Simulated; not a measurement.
A self-consistent single point of CsBr (P4mm, 2 atoms in the cell) with the unnamed code

Computed with PBE (plane waves, PAW; the unnamed code).

Input as run:

Unnamed-code input:
```yaml
crystal:
  lattice:
    - [4.268550, 0.000000, 0.000000]
    - [0.000000, 4.268550, 0.000000]
    - [0.000000, 0.000000, 4.268550]
  atoms:
    - { symbol: Cs, position: [0.000000, 0.000000, 0.011714] }
    - { symbol: Br, position: [0.500000, 0.500000, 0.500000] }
basis:
  ecutwfc: 420.0
kpoints:
  mp_grid: { grid: [6, 6, 6] }
hamiltonian:
  xc: pbe
  pseudopotentials: { kind: paw }
scf:
  occupations: { method: fermi_dirac, width: 0.02 }
output:
  forces: true
  eigenvalues: true
  stress: true
```

The program printed (abridged):

```
WARN dft: RAYON_NUM_THREADS=1 ignored (pool sized by the plan → 1); use --threads N
Pseudopotentials: kind: paw
Pseudopotential: Cs, paw, valence charge 9
Pseudopotential: Br, paw, valence charge 7
Crystal: 2 atoms, lattice volume = 77.775 Å³
Basis set: ecut = 420 eV, 1503 PW (Γ), exchange–correlation on 60×60×60 points (8 copies of the dense FFT grid, shifted against one another)
Bands: 12, of which v1, the nominal top of the filled ones, is band 8 counted from 1 (7 counted from 0)
Symmetry: 8 space group operations
Space group: P4mm (ITA 99), of the structure as read, at distance tolerance 4.3e-5 Å
k-points: 40 of 216 (time reversal used)
Initial density: superposition of atomic densities (neutral atoms: chi_scale 0, normalization atom), corrected by the library's trained network
Initial wavefunctions: pseudopotential atomic-orbital guess
Eigensolver: davidson
Functional: x = pbe(κ = 0.804, μ = 0.2195149727645171), c = pbe(β = 0.06672455060314922)
SCF iter   1: F=—  HF=-8457.456205 eV  |F-HF|=—  |Δ(HF+E_count)|=         —  Δρ=3.15e-4  dr2=7.36e-5  ethr=1.77e-3  ⟨swp⟩=8.2  Hψ=3488  notcnv=0
all-band conjugate gradients solve this SCF's bands
preconditioner: auto → Resta (q_TF=auto, 2.096 Å⁻¹)
SCF iter   2: F=—  HF=-8457.456639 eV  |F-HF|=—  |Δ(HF+E_count)|=   4.34e-4  Δρ=2.23e-4  dr2=5.37e-5  ethr=4.60e-7  ⟨swp⟩=3.1  Hψ=1457  notcnv=0
SCF iter   3: F=—  HF=-8457.456754 eV  |F-HF|=—  |Δ(HF+E_count)|=   1.15e-4  Δρ=9.44e-5  dr2=6.41e-6  ethr=3.35e-7  ⟨swp⟩=2.0  Hψ=790  notcnv=0
SCF iter   4: F=—  HF=-8457.456764 eV  |F-HF|=—  |Δ(HF+E_count)|=   9.99e-6  Δρ=5.23e-5  dr2=2.98e-6  ethr=4.01e-8  ⟨swp⟩=2.0  Hψ=715  notcnv=0
iter 5 did not close the SCF: its close was put off for the readings that it lacked (scf_convergence_deferred on its scf_iter line)
SCF iter   5: F=-8457.456763 eV  HF=-8457.456763 eV  |F-HF|=8.70e-9  |Δ(HF+E_count)|=   6.50e-7  Δρ=4.57e-6  dr2=2.59e-8  ethr=1.86e-8  ⟨swp⟩=2.0  Hψ=724  notcnv=0
SCF iter   6: F=-8457.456763 eV  HF=-8457.456763 eV  |F-HF|=6.02e-10  |Δ(HF+E_count)|=   3.81e-9  Δρ=8.09e-7  dr2=1.03e-9  ethr=1.62e-10  ⟨swp⟩=3.0  Hψ=1930  notcnv=0
SCF 1 converged in 6 iterations: F = -8457.456763 eV  dr2 = 1.03e-9
SCF converged after 6 iterations
Free energy (F): -8457.456763 eV
Harris-Foulkes:  -8457.456763 eV  (|F-HF|=6.02e-10)
Internal energy: -8457.456763 eV  (E = F + TS)
E sigma→0 (E₀):  -8457.456763 eV
Fermi energy:    5.509798 eV
--- Per-component energies (eV) ---
  E_band       = -55.220426
  E_kinetic    = 277.202273
  E_local      = -409.361228  (includes V_loc(G=0)·N_el)
  E_nonlocal   = 100.372587
  E_hartree    = 120.323498
  E_xc         = -440.180099
  E_vxc        = -231.805619  (∫ρ·V_xc dr)
  E_paw        = -7313.300444  (= ΣΔE_a)
  E_vpaw       = -32.275054  (= ΣTr[D̂ρ^β])
  E_aug_tail   = -0.000001  (compensation charges beyond the density's cutoff)
  E_ewald      = -792.513348
  E_smearing   = -0.000000  (= −TS)
  E_closure    = 0.000000  (closes the sum)
  Σ components = -8457.456763   (vs F -8457.456763, Δ=0.00e0)
--- Forces (eV/Å), atoms counted from 1 ---
  atom   1  Cs     0.00000000     0.00000000    -0.04716679
  atom   2  Br     0.00000000     0.00000000     0.04715696
  max |Σ_I F_I| component: 9.83e-6 eV/Å
--- Stress (GPa, compression-positive) ---
        1.285705       0.000000       0.000000
        0.000000       1.285705       0.000000
        0.000000       0.000000       1.278917
  P = ⅓ Tr σ = 1.2834 GPa (12.834 kbar)
  The stress holds the Pulay correction. Without it, at fixed plane waves, as pw.x and ABINIT print it: P = 1.2791 GPa
--- Band table (eV; the first three rows and the last of 40) ---
  k-point 0: bands = ["-16.5368", "-9.1800", "-3.1292", "-3.1292", "-3.1286", "3.2021", "3.2038", "3.2038", "7.7789", "8.1129", "8.1189", "12.3810"]
  k-point 1: bands = ["-16.5227", "-9.1844", "-3.2367", "-3.1018", "-3.1018", "2.7845", "3.1510", "3.1510", "8.2904", "8.4403", "8.7338", "12.2168"]
  k-point 2: bands = ["-16.4942", "-9.1951", "-3.4316", "-3.0456", "-3.0456", "2.1292", "3.0418", "3.0418", "8.7647", "9.7868", "10.1492", "12.0994"]
  k-point 39: bands = ["-16.3856", "-8.9953", "-3.5465", "-3.5465", "-3.5462", "1.9971", "1.9980", "1.9980", "11.5838", "11.5838", "11.6015", "12.4270"]
```

The run converged in 6 iterations.

The starting cell has typed, rounded lattice constants, without a prior relaxation at this level. Its lattice was rescaled by up to half a per cent. One atom was moved a little off its site on purpose. The unnamed code's pressure includes its estimate of the finite-basis (Pulay) stress.
